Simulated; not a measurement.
Here is the system:

End structure of the (0001) surface of TiB2 in its 1x1 cell (cut with top plane Ti, bottom plane 2 B), outermost plane spacing 1.61 Å in the ideal cut:

```yaml
crystal:
  lattice:
    - [3.03224, 0.00000, 0.00000]
    - [-1.51612, 2.62600, 0.00000]
    - [0.00000, 0.00000, 21.00000]
  atoms:
    - { symbol: B, position: [0.33333, 0.66667, 0.38762] }
    - { symbol: B, position: [0.66667, 0.33333, 0.38762] }
    - { symbol: Ti, position: [0.00000, 0.00000, 0.45912] }
    - { symbol: B, position: [0.33333, 0.66667, 0.53843] }
    - { symbol: B, position: [0.66667, 0.33333, 0.53843] }
    - { symbol: Ti, position: [0.00000, 0.00000, 0.61204] }
```

Slab: 6 atoms, B4Ti2, 4.8 Å thick at the start (thin: gaps and levels are the slab's own); k 14x14x1, smearing 0.1 eV, dipole-corrected; all atoms relaxed; held to the start's symmetry, so lower structures may exist; no spin, no spin-orbit, no U.

Question: What surface energy (mean of two unlike faces) does the program with PBE give?

Answer: 262 meV/Å²

Question: Give the work function of the top face at the level PBE.

Answer: 4.58 eV
